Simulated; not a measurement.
Worked sum: surface energy of the Mo2SiC(0001) slab, the mean of its two faces

This concerns the surface energy of the Mo2SiC(0001) slab, the mean of its two faces. Reaction: 4 Mo2SiC (P6₃/mmc) → cell A.

A: a slab of Mo2SiC (P6₃/mmc) cut along (0001), 16 atoms, hexagonal cell of 3.10 Å (8.3 Å²), symmetry P3m1, 22.8 Å thick under 16 Å of vacuum, in-plane vectors held at the crystal's; planes from bottom to top: (Si | Mo | C | Mo) × 4, its two faces unlike (dipole correction applied); all atoms within 0.5 Å of the crystal's sites, so no reconstruction; the host is a structure built by hand that this text hasn't matched to a measured one; spin state with PBE: run without spin.

Method: PAW, neutral cells at 0 K with nuclei at rest, on structures from PBE. The program runs with its default PAW set. Other levels take these structures. The lattices are those relaxed with PBE, so at other levels the solids can be strained, which adds to the spread. A dispersion term (D3(BJ), or D4 for r2SCAN) was computed beside these levels and is taken off wherever the name lacks it.

Total energies of the cells in eV, at zero smearing width. They compare only within one column; the weights balance every element.

```json
[
 {"cell": "A: Mo2SiC(0001) slab", "atoms": "16", "weight": "+1", "r2SCAN": "-43302.70055", "LDA": "-42149.57749"},
 {"cell": "Mo2SiC (P6₃/mmc)", "atoms": "8", "weight": "−2", "r2SCAN": "-21652.62027", "LDA": "-21076.18201"}
]
```

r2SCAN: (-43302.70055) − 2 × (-21652.62027) = 2.5400 eV; dividing by 2 × 8.333 Å² and converting at 16.022 J/m² per eV/Å² gives 2.44 J/m².

LDA: (-42149.57749) − 2 × (-21076.18201) = 2.7865 eV; dividing by 2 × 8.333 Å² and converting at 16.022 J/m² per eV/Å² gives 2.68 J/m².
